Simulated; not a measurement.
# AgBr with two functionals, tensor shear ε_xz = −1.00 %

Start from AgBr in the rock salt structure (space group Fm-3m, No. 225; a = 5.8409 Å). Axes: x, y, z lie along the cube axes.

(Cell as relaxed with PBE.)

Levels (PAW): PBE (420 eV, no SOC); r2SCAN (500 eV, scalar-relativistic without spin-orbit coupling).

Each level relaxes its own structure.

```
base                      PBE    r2SCAN
-------------------  --------  --------
volume per atom      24.91 Å³  24.20 Å³
lattice parameter a   5.841 Å   5.785 Å
band gap              0.69 eV   1.29 eV
```

The change: tensor shear ε_xz = −1.00 % (engineering shear γ = -0.0200); the atoms relax in the strained cell.

```tsv
quantity	PBE	r2SCAN
electron mass	0.19 mₑ (at Γ)	0.22 mₑ (at Γ)
valley order (the lowest conduction-band minima on the path, energy above the VBM, named in the base's zone)	Γ 0.68 eV; X along [010] 1.70 eV; X along [100] 1.70 eV	Γ 1.28 eV; X along [010] 2.22 eV; X along [100] 2.23 eV
stress (xx, yy, zz, yz, xz, xy; compression positive)	(0.00, 0.00, 0.00, 0.00, 0.15, 0.00) GPa	(0.00, -0.01, 0.00, 0.00, 0.15, 0.00) GPa
```

Both order the valleys alike. Neither level is exact; r2SCAN is the comparison here, not a measurement.

Effective masses come from finite differences of ±0.01 Å⁻¹. Stability against distortions was not tested.
